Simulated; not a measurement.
Electron-phonon data for NiZn (Pm-3m)

Given:

```
NiZn
1.0
    2.84150     0.00000     0.00000
    0.00000     2.84150     0.00000
    0.00000     0.00000     2.84150
Zn Ni
1 1
Cartesian
  1.42075   1.42075   1.42075
  0.00000   0.00000   0.00000
```

Calculation: PBEsol, DFPT electron-phonon coupling, linearised Boltzmann equation (plane waves, PAW, scalar-relativistic). How the cell was made: relaxed with this functional, without spin-orbit coupling.

```json
{
 "resistivity at 300 K": "6.6 μΩ·cm",
 "resistivity at 77 K": "1.02 μΩ·cm",
 "electron mean free path at 300 K (weighted by the current that each state carries)": "15.8 nm",
 "density of states at the Fermi level": "0.63 states/(eV·spin·cell)",
 "drude_plasma_energy": "6.3 eV",
 "Hall coefficient at 300 K": "7.8 ×10⁻¹¹ m³/C"
}
```

A metal at this level (no band gap). Only scattering by harmonic phonons is included (no impurities, grain boundaries, electron-electron scattering or thermal expansion). Spin-orbit coupling is left out. Phonons are Fourier-interpolated between the q points, which in tests on eleven metals of one or two atoms moved the resistivity by up to 6 %. The run warned that the eigensolver left some states short of its tolerance. Halving the electron mesh (28x28x28) moves the resistivity by up to 8 % at 300 K, the mean free path by up to 7 %. Smearing 0.20 eV; phonons on a 5x5x5 q mesh, which this run doesn't test and which matters most at low temperature.

Formula and space group known from diffraction (Crystallography Open Database), not checked to be the room-temperature form: NiZn (Pm-3m). Treated as nonmagnetic (a ferromagnetic start lost its moment, other orders weren't tried): NiZn (Pm-3m).
